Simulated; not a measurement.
monolayer 1H WSe2: the defect Si on the Se site

The numbers are results of PBE, PAW (plane waves to 420 eV), not measurements. Details: 48-site cell; 3×3×1 Γ-centred k-points; start: the Se site; no spin–orbit coupling; finite-size errors of tenths of an eV.

Neighbours after relaxation, in Å: of the Si atom: W 2.40, W 2.40, W 2.40, Se 2.69.

Formation energies E_f are those of the neutral cell. Chemical conditions: W-rich (Δμ(Se) = -0.84 eV, Δμ(Si) = -0.51 eV, bounded by tetragonal WSi2; only phases computed here count, gases as isolated molecules at 0 K). Reference phases: Se: trigonal Se, Si: silicon.

| charge | moment (μB) | point group | largest move off a lattice site (Å) | E_f, W-rich (eV) |
|---|---|---|---|---|
| 0 | not spin-polarised | C3v | 0.53 | 2.52 |

Point groups are those of the whole cell at tolerances of 0.03 and 0.1 Å ("near" where only the looser one holds); none is given for unsettled states.

All states together cost about 6 core-hours (a rough figure).
